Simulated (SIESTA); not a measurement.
Band structure of W2C (P-3m1, 3 atoms in the cell).

```xyz
3
Lattice="3.1017 0.0000 0.0000 -1.5508 2.6861 0.0000 0.0000 0.0000 4.7266" Properties=species:S:1:pos:R:3 pbc="T T T"
W      0.0000     1.7908     3.5276
W      1.5508     0.8954     1.1990
C      0.0000     0.0000     0.0000
```

Method: GGA PBE, numerical atomic orbitals TZP, PseudoDojo PBE standard norm-conserving potentials (rewritten from UPF to PSML) run with SIESTA 5.4.2.

Settings: XC.functional = GGA; XC.authors = PBE; potentials = PseudoDojo PBE standard; PAO.BasisSize = TZP; PAO.EnergyShift = 0.01 Ry; MeshCutoff = 300 Ry; kgrid.MonkhorstPack = 10 10 6; OccupationFunction = MP; OccupationMPOrder = 0; ElectronicTemperature = 0.1 eV; MaxSCFIterations = 150; SCF.Mixer.Method = Pulay; SCF.Mixer.Weight = 0.25; SCF.Mixer.History = 6.

The starting cell comes from a database of computed structures (which also holds hypothetical and non-ambient phases and stackings), without a prior relaxation at this level. Its lattice was rescaled by a random factor within 2.5 % of one. Spin-orbit coupling is off. Spin polarisation is off. Values carry the incompleteness of an atom-centred basis.

Levels in eV from the Fermi level, bands 13 to 18:
| point | 13 | 14 | 15 | 16 | 17 | 18 |
|---|---|---|---|---|---|---|
| Γ | -3.85 | -1.40 | -1.29 | -1.29 | -1.04 | -1.04 |
| M | -5.21 | -3.30 | -1.67 | 1.37 | 2.23 | 2.42 |
| K | -4.07 | -3.41 | -3.41 | 1.01 | 1.01 | 2.12 |
| A | -3.09 | -2.67 | -2.21 | -2.21 | 0.97 | 0.97 |
| L | -3.93 | -2.55 | -2.36 | -0.44 | 0.41 | 1.90 |
| H | -2.89 | -2.65 | -2.65 | -0.38 | 0.53 | 0.53 |

Bands cross the Fermi level along this path, so the cell is metallic at this level.

Higher empty bands are left out: an atom-centred basis made for the valence describes them poorly.
